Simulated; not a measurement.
Ga on the Si site in alpha quartz (start: the Si site; 72-site cell, 2×2×2 Γ-centred sampling), O-rich (Δμ(Si) = -8.33 eV, Δμ(Ga) = -4.56 eV, bounded by beta Ga2O3; only phases computed here count, gases as isolated molecules at 0 K). Calculation: PBE, PAW (plane waves to 420 eV). In charge state 0 (moment 1.0 μB) the formation energy is 1.93 eV. The four Ga–O bonds stay nearly equal (1.82 to 1.83 Å): PBE leaves the hole spread out, whereas such acceptors in real quartz trap it on one O neighbour, so this energy is that of the delocalised state. The crystal has 2.49 × 10^22 Si sites per cm³.

Task: Estimate the equilibrium concentration of the neutral defect alone (charged states not counted) at 1300 K in the dilute limit, leaving out vibrational entropy and degeneracy. Keep the alpha quartz host, though real quartz has left its alpha form at this temperature.

Result: kT = 0.1120 eV; c = N exp(−E_f / kT) = 2.49 × 10^22 × exp(−17.2) ≈ 8 × 10^14 cm^-3. An error of 0.2 eV in E_f moves this by a factor of 6.
